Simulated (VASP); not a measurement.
**CdTe: band gap against strain**

CdTe (zinc blende, F-43m, 34.080 Å³/atom and stress up to 0.24 GPa in the relaxed cell, cube axes along x, y and z) under an equal strain ε along x and y, with z held. PBEsol in VASP (plane waves, PAW), 480 eV, 8×8×8 Γ-centred mesh, Gaussian smearing 0.05 eV; ions are relaxed, or left where forces stay under 0.02 eV/Å, within the symmetry of each cell. Gaps are the smallest on the run's k-mesh, which can miss an edge that lies off it, without spin-orbit coupling; in all rows the valence edge lies at Γ and the conduction edge at Γ.

Here s stands for strain and Eg for gap.

```
strain (%)  gap (eV)
----------  --------
0.00           0.658
0.50           0.617
1.00           0.578
1.50           0.539
3.00               ?
```

### Question
Using a straight line, estimate the missing Eg at s = 3.00 from the other rows, showing the fit.

### Answer
Means: s 0.75000, Eg 0.5980. About the means, the sum of products is -0.099000 and the sum of squares of s is 1.2500; the slope is their ratio. Least squares gives Eg = 0.6574 - 0.07920·s. Residuals (row less fit): 0.0006, -0.0008, -0.0002, 0.0004; standard error 0.0008 (degrees of freedom: 2). Over these rows the gap moves by -7.92 ± 0.07 eV per unit strain. At the withheld row, Eg = 0.6574 - 0.07920 × 3.0 = 0.4198 eV. The calculation gives 0.425 eV, 0.0052 eV above the prediction (2.2 % of the range of Eg in the table). The row lies outside the fitted rows, so this is an extrapolation. From the scatter of the fitted rows alone, a prediction at this place has a standard error of 0.0018 eV, so the miss is 2.9 times that.

A polynomial of degree 2 through the 6 other runs of the series gives 0.425 there, so most of the miss is curvature that the fit leaves out. Spin-orbit coupling is left out, which can shift this property for CdTe. Rows are the converged runs of the series near zero and its far end; series whose fitted rows scatter by over a few per cent of the range, as at a crossing or softening among them, aren't shown in this form, nor equations of state whose B0' disagrees with the runs' pressures. Most that stay on the fit to the last digits aren't either.
